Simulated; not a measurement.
## SiO2: Li interstitial (started 1.60 Å from the nearest host atom), symmetric start

The reference is a 12-atom supercell of SiO2 in the rutile structure (space group P4_2/mnm, No. 136; a = 4.236 Å, c = 2.690 Å) at its relaxed geometry.

One thing is altered: one Li atom is added in an open site, starting 1.60 Å from the nearest host atom, atoms relaxed at fixed cell.

Computed with PBE (plane waves to 420 eV, PAW, spin-orbit coupling left out). Γ-centred 6×6×6 mesh, Fermi–Dirac width 0.01 eV.

| quantity | base | changed | shift |
|---|---|---|---|
| pressure | 0.0 GPa | 33.9 GPa | +33.9 GPa |
| largest displacement of a host atom from its site in the perfect cell | – | 0.19 Å | – |
| final site of the added atom | – | 6 O at 1.73–1.91 Å and 2 Si at 2.30 Å | – |

In so small a cell the defect repeats every few ångströms: this is an ordered compound, not a dilute defect. A case with no gap was solved on a k-mesh chosen for an insulator, which is coarse for it. The defect cell started with C2 symmetry and relaxed to the higher symmetry C2/m; displacements that break the starting symmetry were not tried, so it may sit on a saddle. Starting moments died away, wholly or in part, for Li interstitial (started 1.60 Å from the nearest host atom); another magnetic solution may exist. The defect cell is spin-polarised and ends with 0.0 μB.

The program is a first-principles code.
